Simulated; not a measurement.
Base system: CsPbCl3 in the cubic perovskite structure (space group Pm-3m, No. 221; a = 5.7357 Å).

Perturbation: an isotropic linear strain of −1.20 %; the atoms relax in the strained cell.

Levels (PAW, earlier PAW set): PBE (420 eV, no spin-orbit coupling); r2SCAN (500 eV, without spin-orbit coupling); HSE06 (420 eV, no spin-orbit coupling); PBE+SOC (420 eV, noncollinear with spin-orbit coupling).

At the geometry relaxed with PBE, these levels gave the following band gaps, in shuffled order: (a) 2.45 eV, (b) 0.85 eV, (c) 2.77 eV, (d) 2.08 eV.

**Question.** Match each gap to its level.

**Answer.** (a) r2SCAN; (b) PBE+SOC; (c) HSE06; (d) PBE.

Single points use the geometry relaxed with PBE. HSE06 gaps are upper bounds (no full band path). Differences between runs with and without spin-orbit coupling are approximate. With Pb present, leaving out spin-orbit coupling can change the band edges. No phonon test of stability was made. Many cubic perovskites are stable only at high temperature; tilts and polar distortions were not tested. This is not the structure that CsPbCl3 has at room temperature and ambient pressure.
